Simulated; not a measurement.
Input:

```yaml
crystal:
  lattice:
    - [4.48775, 0.00000, 0.00000]
    - [2.24388, 3.88651, 0.00000]
    - [2.24388, -1.29550, 3.83205]
  atoms:
    - { symbol: Mg, position: [0.99452, 0.00274, 0.00823] }
    - { symbol: Te, position: [0.50548, 0.24726, 0.74177] }
```

No spin polarisation.

The values are results of PBE, no SOC, not measurements. Γ-centred 9×9×9 mesh, Fermi–Dirac width 0.05 eV.

Predict the valence-band top at Γ, gap character, band gap and electron mass.

The valence-band top at Γ (three highest levels, from the VBM) comes out as 0.00, 0.00, -0.29 eV and the gap character is direct at Γ. The band gap is 2.33 eV and the electron mass is 0.15 mₑ out of plane, 0.18 mₑ in plane (at Γ).

Spin-orbit coupling, missing from the scalar runs, can matter with Te. The cells carry an imposed strain or load. Effective masses come from finite differences of ±0.01 Å⁻¹. No phonon test of stability was made. The cell was made from MgTe in the zinc blende structure (space group F-43m, No. 216) by this change: biaxial strain −2.50 %, plane normal [111], relaxed out of plane.
